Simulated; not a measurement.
**Rock-salt PrS**

Level of theory: r²SCAN (PAW).

Run with plane-wave cutoff 560 eV, 16×16×16 k mesh, Fermi–Dirac smearing 0.05 eV, spin-polarised with parallel moments, scalar-relativistic PAW data made under PBE.

Cell (relaxed at this level):

```
PrS
1.0
    0.00000     2.93223     2.93223
    2.93223     0.00000     2.93223
    2.93223     2.93223     0.00000
S Pr
1 1
Cartesian
  2.93223   2.93223   2.93223
  0.00000   0.00000   0.00000
```
Starting moments (μB, in the order of the record's atoms S Pr): 0.0 2.0.

```json
{
  "bulk modulus B0": "62.1 GPa"
}
```

Note: the magnetic order was assumed, not searched for or taken from measurement; the bulk modulus is −V dP/dV from two relaxed cells at ±2 % in volume; the 4f shell is treated without U or exact exchange, so its levels and filling can be wrong; the volume lies 7 % above that of the published cell.

Spin–orbit coupling is not included; it can open a gap where bands touch, and shift volumes and moduli.

The computed numbers hold no vibrational or temperature effects.

Cost on a shared machine: around 7 core-minutes (rough).
